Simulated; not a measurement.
## SiC tubes

Level of theory: PBE (plane waves to 420 eV, PAW). Each body is periodic along its axis alone, with about 11 Å of vacuum beside it. Hypothetical models, rolled from the flat sheet. Atoms and the repeat length along the axis are relaxed. Each keeps the symmetry and the number of atoms per repeat of its start, and lower forms weren't sought.

| body | diameter (Å) | x = 1/diameter² | energy over the flat sheet (meV/atom) |
|---|---|---|---|
| (4,0) | 4.16 | 0.0578 | 415 |
| (4,4) | 6.88 | 0.0211 | 123 |
| (8,0) | 7.97 | 0.0157 | 97 |
| (10,0) | 9.92 | 0.0102 | withheld |
| (7,7) | 11.98 | 0.0070 | 41 |
| (8,8) | 13.68 | 0.0053 | 31 |
| (9,9) | 15.39 | 0.0042 | 25 |
| (11,11) | 18.80 | 0.0028 | 17 |

**Question.** Fit a straight line in x to the 7 rows given and predict the withheld one.

**Answer.** Bending a plate to a radius R costs an energy that goes as 1/R². Least squares through the means (x̄ = 0.0163, ȳ = 107.0) gives y = -11 + 7240 x, which misses the given rows by 19 meV/atom at most. At x = 0.0102 it predicts 63 meV/atom. The calculation gives 62 meV/atom, so the line is off by +1 meV/atom.
